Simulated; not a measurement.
Consider KI in the rock salt structure (space group Fm-3m, No. 225; a = 7.182 Å). Axes: x, y, z lie along the cube axes.

Calculations: PBE, spin-orbit coupling left out.

Strains are applied to the cell and any free atomic positions relax; under biaxial strain the out-of-plane vector relaxes too.

One change was made to it. Results:

| quantity | base | after |
|---|---|---|
| volume per atom | 46.32 Å³ | 45.35 Å³ |
| pressure (mean of the normal stresses, compression positive) | 0.00 GPa | 0.23 GPa |

What was done to the base?
A. biaxial strain −2.08 %, plane normal [111], relaxed out of plane
B. biaxial strain +1.67 %, plane normal [111], relaxed out of plane
C. biaxial strain +0.42 %, plane normal [111], relaxed out of plane
D. biaxial strain −1.25 %, plane normal [111], relaxed out of plane
E. biaxial strain +1.25 %, plane normal [111], relaxed out of plane

A, biaxial strain −2.08 %, plane normal [111], relaxed out of plane. For comparison, the volume per atom in the other runs: biaxial strain −1.25 %, plane normal [111], relaxed out of plane gives 45.74 Å³; biaxial strain +1.25 %, plane normal [111], relaxed out of plane gives 46.86 Å³; biaxial strain +0.42 %, plane normal [111], relaxed out of plane gives 46.50 Å³; biaxial strain +1.67 %, plane normal [111], relaxed out of plane gives 47.03 Å³.

Stability against distortions was not tested.
